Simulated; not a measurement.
# Cl on the 1x1 (0001) surface of hexagonal WC (cut with top plane W), one in a 2x1 cell, started at the site 'bridge W-W (span 2.9 Å)'

Method: PBE (plane waves to 420 eV, PAW).

Set-up: 15 atoms, 8.4 Å thick at the start under the adsorbate (thin: gaps and levels are the slab's own); mesh 6x12x1; 0.1 eV smearing; dipole correction on; 6 atoms held, the rest relaxed; held to the start's symmetry, so lower structures may exist; no spin, no spin-orbit, no U, no dispersion correction. At the end it is bonded to 3 W. In PBE it is, or lies within 0.03 eV of, the lowest of the starts that converged.

* **adsorption energy against ½ Cl2(g)**: -2.38 eV
* **work function of the top face**: 3.48 eV
* **change of the work function**: -1.41 eV
* **change of the step from the bottom to the top vacuum level, against the clean slab**: -1.39 eV
* **energy released by relaxation**: 0.78 eV
* **height of the binding atom over the mean of the host atoms within 0.3 Å of the top one**: 1.810 Å
* **nearest host atoms of the binding atom (each atom of the cell listed once, so the third bonded W, a periodic image, is left out)**: W at 2.49 Å, W at 2.50 Å, C at 3.15 Å
* **largest move of a host atom**: 0.05 Å
* **note**: the adsorbate left its starting site by 0.9 Å
* **cost**: about 18 core-minutes (a rough figure)

A negative adsorption energy means that the adsorbate is more stable on the surface than in its reference.
